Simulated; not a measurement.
Take a 16-atom supercell of SrO in the rock salt structure (space group Fm-3m, No. 225; a = 5.195 Å) at its relaxed geometry as the base.

Computed with DFT with PBE, PAW potentials and a 420 eV plane-wave cutoff, no spin-orbit coupling.

Base values:

The pressure comes out as 0.0 GPa. The mean distance from the defect site to its nearest host atoms is 260 pm.

It is then changed as follows: one Sr atom is replaced by Ba, atoms relaxed at fixed cell, starting from a slightly rattled geometry.

Problem. Estimate the effect on the largest displacement of a host atom from its site in the perfect cell, pressure and mean distance from the defect site to its nearest host atoms.

Solution. The largest displacement of a host atom from its site in the perfect cell comes out as 0.05 Å; the pressure goes from zero to 2.6 GPa; the mean distance from the defect site to its nearest host atoms grows by 5 pm, from 260 pm to 265 pm.

The cell is small, so the values are those of an ordered compound at a high defect concentration; dilute-limit values will differ. The defect cell was run spin-polarised and ends non-magnetic (0.0 μB), as expected for closed-shell Ba²⁺ on a Sr²⁺ site.
